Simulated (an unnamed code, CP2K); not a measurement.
An unnamed-code input for a self-consistent single point of HgS (F-43m, 2 atoms in the cell) (DFT, PBE, plane waves, PAW files):

Unnamed-code input:
```yaml
# HgS
crystal:
  lattice:
    - [0.000000, 2.906488, 2.906488]
    - [2.906488, 0.000000, 2.906488]
    - [2.906488, 2.906488, 0.000000]
  atoms:
    - { symbol: Hg, position_ang: [0.000000, 0.000000, 0.000000] }
    - { symbol: S, position_ang: [1.453244, 1.453244, 1.453244] }
kpoints:
  mp_grid: { grid: [8, 8, 8] }
hamiltonian:
  xc: pbe
  pseudopotentials: { paw: { folder: ./paw }, kind: paw }
scf:
  occupations: { method: fermi_dirac, width: 0.1 }
output:
  forces: true
  eigenvalues: true
  stress: true
```

**Question.** Write the same calculation as an input for CP2K.

**Answer.** This is the input that was run; spellings and numerical settings could be chosen otherwise.

```
&GLOBAL
  PROJECT run
  RUN_TYPE ENERGY_FORCE
  PRINT_LEVEL MEDIUM
&END GLOBAL
&FORCE_EVAL
  METHOD Quickstep
  STRESS_TENSOR ANALYTICAL
  &DFT
    BASIS_SET_FILE_NAME BASIS_MOLOPT
    POTENTIAL_FILE_NAME GTH_POTENTIALS
    &QS
      METHOD GPW
      EPS_DEFAULT 1E-10
    &END QS
    &MGRID
      CUTOFF 500
      REL_CUTOFF 50
      NGRIDS 5
    &END MGRID
    &SCF
      SCF_GUESS ATOMIC
      EPS_SCF 1E-6
      MAX_SCF 100
      ADDED_MOS 4
      &DIAGONALIZATION
        ALGORITHM STANDARD
      &END DIAGONALIZATION
      &MIXING
        METHOD BROYDEN_MIXING
        ALPHA 0.3
        NBUFFER 10
        BETA 1.5
      &END MIXING
      &SMEAR ON
        METHOD FERMI_DIRAC
        ELECTRONIC_TEMPERATURE [K] 1160.45
      &END SMEAR
    &END SCF
    &KPOINTS
      SCHEME MACDONALD 8 8 8 0.0625 0.0625 0.0625
    &END KPOINTS
    &XC
      &XC_FUNCTIONAL PBE
      &END XC_FUNCTIONAL
    &END XC
    &PRINT
      &MO
        EIGENVALUES T
        OCCUPATION_NUMBERS T
        NDIGITS 8
        FILENAME mo
        &EACH
          QS_SCF 0
        &END EACH
        ADD_LAST NUMERIC
      &END MO
      &MULLIKEN ON
      &END MULLIKEN
    &END PRINT
  &END DFT
  &SUBSYS
    &CELL
      ABC 4.11039500 4.11039433 4.11039442
      ALPHA_BETA_GAMMA 59.99999786 60.00000338 60.00000262
      PERIODIC XYZ
    &END CELL
    &COORD
      SCALED
      Hg       0.00000000     0.00000000     0.00000000
      S        0.25000000     0.25000000     0.25000000
    &END COORD
    &KIND Hg
      BASIS_SET DZVP-MOLOPT-SR-GTH-q12
      POTENTIAL GTH-PBE-q12
    &END KIND
    &KIND S
      BASIS_SET DZVP-MOLOPT-SR-GTH-q6
      POTENTIAL GTH-PBE-q6
    &END KIND
  &END SUBSYS
  &PRINT
    &FORCES ON
    &END FORCES
    &STRESS_TENSOR ON
    &END STRESS_TENSOR
  &END PRINT
&END FORCE_EVAL
```

Basis, cutoffs, solver keys and any potentials are the target program's own. This input uses DFT PBE, GPW, DZVP-MOLOPT-SR-GTH basis, GTH-PBE potentials (GTH_POTENTIALS). Both were run: pressure 5.69 GPa in the unnamed code and 6.58 in CP2K. The unnamed code's pressure is the one without its finite-basis correction.

On the unnamed code: the starting cell comes from a database of computed structures (which also holds hypothetical and non-ambient phases and stackings), without a prior relaxation at this level. Its lattice was rescaled by a random factor within 2.5 % of one. For this run, on top of that: lattice scaled by 0.98. With a pressure of about 6 GPa the cell is away from its equilibrium volume at this level. The run gives no clean gap (levels at the Fermi energy touch, overlap or are partly filled at this smearing), which alone does not show that the compound is a metal.

On CP2K: the starting cell comes from a database of computed structures (which also holds hypothetical and non-ambient phases and stackings), without a prior relaxation at this level. Its lattice was rescaled by a random factor within 2.5 % of one. For this run, on top of that: lattice scaled by 0.98. Values carry the incompleteness of an atom-centred basis. With a pressure of about 7 GPa the cell is away from its equilibrium volume at this level. The run gives no clean gap (levels at the Fermi energy touch, overlap or are partly filled at this smearing), which alone does not show that the compound is a metal.
